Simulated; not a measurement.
## A computed series for VBiO4: response to strain

Base system: VBiO4 (space group I4_1/a, No. 88; a = 5.1210 Å, c = 11.6231 Å). Axes: x, y, z lie along a, b, c of the conventional cell.

Strains are applied to the cell and any free atomic positions relax.

All numbers come from r2SCAN, PAW, 500 eV (without spin-orbit coupling), earlier PAW set.

Notes on the quantities. energy relative to the base: free energy F.

```json
[
 {"variant": "base", "band gap": "2.48 eV", "shortest interatomic distance": "1.723 Å", "energy relative to the base": "0 meV/atom", "largest internal atomic displacement": "–"},
 {"variant": "isotropic strain +1.48 %", "band gap": "2.61 eV", "shortest interatomic distance": "1.731 Å", "energy relative to the base": "+10 meV/atom", "largest internal atomic displacement": "0.021 Å"},
 {"variant": "isotropic strain +5.16 %", "band gap": "2.73 eV", "shortest interatomic distance": "1.749 Å", "energy relative to the base": "+112 meV/atom", "largest internal atomic displacement": "0.070 Å"},
 {"variant": "isotropic strain +5.34 %", "band gap": "2.73 eV", "shortest interatomic distance": "1.750 Å", "energy relative to the base": "+119 meV/atom", "largest internal atomic displacement": "0.072 Å"},
 {"variant": "uniaxial strain ε_xx = +3.53 %", "band gap": "2.57 eV", "shortest interatomic distance": "1.692 Å", "energy relative to the base": "+7.7 meV/atom", "largest internal atomic displacement": "0.105 Å"},
 {"variant": "uniaxial strain ε_zz = +4.00 %", "band gap": "2.63 eV", "shortest interatomic distance": "1.728 Å", "energy relative to the base": "+10 meV/atom", "largest internal atomic displacement": "0.031 Å"}
]
```

Spin-orbit coupling, missing from the scalar runs, can matter with Bi. No phonon test of stability was made. Seeded moments were not kept for the base. The final runs are not spin-polarised.
